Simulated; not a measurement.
Model: Si(100) 2x1 dimer surface, one row of 4 dimers, 5 layers, bottom layer H-capped and fixed, every top atom capped by H; cell 7.7 x 15.3 Å; two neighbouring H replaced by SH; about 5 Å thick over the host's atoms, 24 atoms held; the lower dihydride is canted and the layers over it are shifted sideways by a few tenths of an Å, alike in all states. These are PBE-D3(BJ) (plane waves to 420 eV, PAW) values and carry that method's errors. k mesh 2 x 1 x 1. The slab states were run without spin polarisation. No spin-orbit coupling. No Hubbard U. Results hold for this slab, coverage and mesh. All energies are electronic energies at 0 K, without vibrations. Each state was relaxed from one prepared geometry.

One TaF5 a cell is brought to Si(100)-2x1:H with two SH. Relaxed result near the molecule:

```csv
atom,x (Å),y (Å),z (Å)
Si(3),4.069,4.405,7.620
H(30),1.117,4.424,9.025
H(31),4.630,4.217,8.987
S(62),4.632,8.855,9.651
H(63),3.308,9.040,9.992
H(65),1.236,7.362,10.041
Ta(a0),4.911,6.652,11.218
F(a1),3.366,6.087,10.229
F(a2),5.045,5.093,12.232
F(a3),6.378,7.580,11.963
F(a4),3.756,7.676,12.309
F(a5),6.036,6.146,9.765
```

Question: What is the adsorption energy against the free TaF5 and the slab before, and how much of it is dispersion?

Answer: -0.80 eV (negative: bound); the D3 term gives -0.44 eV of it. Bonds to the surface: S(62)-Ta(a0) 2.72 Å.

Here TaF5 is the monomer.
